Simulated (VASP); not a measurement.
# MoSe2: energy against strain

MoSe2 (2H layered, P6_3/mmc, 22.339 Å³/atom and stress up to 0.25 GPa in the relaxed cell, c along z) under an equal strain ε along x and y, with z held. PBE in VASP (plane waves, PAW), 480 eV, 12×12×4 Γ-centred mesh, Gaussian smearing 0.05 eV; ions are relaxed, or left where forces stay under 0.02 eV/Å, within the symmetry of each cell. Against the start cell, which lies near the measured one, the relaxed cell differs by 10.6 % in volume and 8.6 % in c; the values below rest on it.

Here s stands for strain and y for E less E0.

| strain (%) | E less E0 (meV/atom) |
|---|---|
| -1.50 | 7.34 |
| -0.50 | 1.04 |
| 0.00 | 0.00 |
| 0.50 | 0.29 |
| 1.00 | 1.89 |
| 1.50 | 4.75 |
| 3.00 | ? |

### Question
Fit y against s with a parabola, and predict the withheld value at s = 3.00.

### Answer
Least squares gives y = 0.004 - 0.8437·s + 2.6886·s². Residuals (row less fit): 0.021, -0.058, -0.004, 0.036, 0.041, -0.038; standard error 0.052 (degrees of freedom: 3). Twice the quadratic coefficient over the volume, 2 × 2.6886 meV × 10⁴ × 0.1602 / 22.339 Å³, is the elastic constants 2(C11 + C12) = 386 ± 3 GPa (± standard error of the fit, which holds the terms cut off). At the withheld row, y = 0.004 - 0.8437 × 3.0 + 2.6886 × 3.0² = 21.670 meV/atom. The calculation gives 20.57 meV/atom, 1.100 meV/atom below the prediction (5.3 % of the range of y in the table). The row lies outside the fitted rows, so this is an extrapolation. From the scatter of the fitted rows alone, a prediction at this place has a standard error of 0.201 meV/atom, so the miss is 5.5 times that.

A polynomial of degree 3 through the 11 other runs of the series gives 20.52 there, so most of the miss is curvature that the fit leaves out. For MoSe2: without a dispersion term in the relaxation, distances and binding between the weakly bound layers, chains or molecules are unreliable, and so is what depends on them. Rows are the converged runs of the series near zero and its far end, less any whose ions stayed unrelaxed beside relaxed ones; series whose fitted rows scatter by over a few per cent of the range, as at a crossing or softening among them, aren't shown in this form. Most that stay on the fit to the last digits aren't either.
